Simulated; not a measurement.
Start of a relaxation of (PbS)6/(PbSe)6 rock salt (001) superlattice on PbSe -1.0%:

```
CELL_PARAMETERS angstrom
      4.35337     0.00000     0.00000
      0.00000     4.35337     0.00000
      0.00000     0.00000    36.47665
ATOMIC_POSITIONS crystal
  Pb 0.00000 0.00000 0.00000
  S  0.50000 0.50000 0.00000
  Pb 0.50000 0.50000 0.08088
  S  0.00000 0.00000 0.08088
  Pb 0.00000 0.00000 0.16177
  S  0.50000 0.50000 0.16177
  Pb 0.50000 0.50000 0.24265
  S  0.00000 0.00000 0.24265
  Pb 0.00000 0.00000 0.32354
  S  0.50000 0.50000 0.32354
  Pb 0.50000 0.50000 0.40442
  S  0.00000 0.00000 0.40442
  Pb 0.00000 0.00000 0.48776
  Se 0.50000 0.50000 0.48776
  Pb 0.50000 0.50000 0.57354
  Se 0.00000 0.00000 0.57354
  Pb 0.00000 0.00000 0.65932
  Se 0.50000 0.50000 0.65932
  Pb 0.50000 0.50000 0.74510
  Se 0.00000 0.00000 0.74510
  Pb 0.00000 0.00000 0.83088
  Se 0.50000 0.50000 0.83088
  Pb 0.50000 0.50000 0.91667
  Se 0.00000 0.00000 0.91667
```

Level of theory: PBE (plane waves to 420 eV, PAW). No spin–orbit coupling. Its k-point mesh 7×7×1, Fermi–Dirac width 0.01 eV.

Held fixed: cell quantities a, b, angles; free forces relaxed under 0.02 eV/Å.

Problem. What does it relax into, and how much energy is released?

Solution. The energy falls by 0.024 eV, and the end has space group P4/nmm, which the start had and the run cannot lower.

```
CELL_PARAMETERS angstrom
      4.35337     0.00000     0.00000
      0.00000     4.35337     0.00000
      0.00000     0.00000    36.62085
ATOMIC_POSITIONS crystal
  Pb 0.00000 0.00000 0.99895
  S  0.50000 0.50000 0.99821
  Pb 0.50000 0.50000 0.07970
  S  0.00000 0.00000 0.07995
  Pb 0.00000 0.00000 0.16149
  S  0.50000 0.50000 0.16143
  Pb 0.50000 0.50000 0.24293
  S  0.00000 0.00000 0.24299
  Pb 0.00000 0.00000 0.32472
  S  0.50000 0.50000 0.32448
  Pb 0.50000 0.50000 0.40548
  S  0.00000 0.00000 0.40621
  Pb 0.00000 0.00000 0.48866
  Se 0.50000 0.50000 0.48990
  Pb 0.50000 0.50000 0.57489
  Se 0.00000 0.00000 0.57430
  Pb 0.00000 0.00000 0.65948
  Se 0.50000 0.50000 0.65981
  Pb 0.50000 0.50000 0.74495
  Se 0.00000 0.00000 0.74462
  Pb 0.00000 0.00000 0.82954
  Se 0.50000 0.50000 0.83013
  Pb 0.50000 0.50000 0.91577
  Se 0.00000 0.00000 0.91453
```
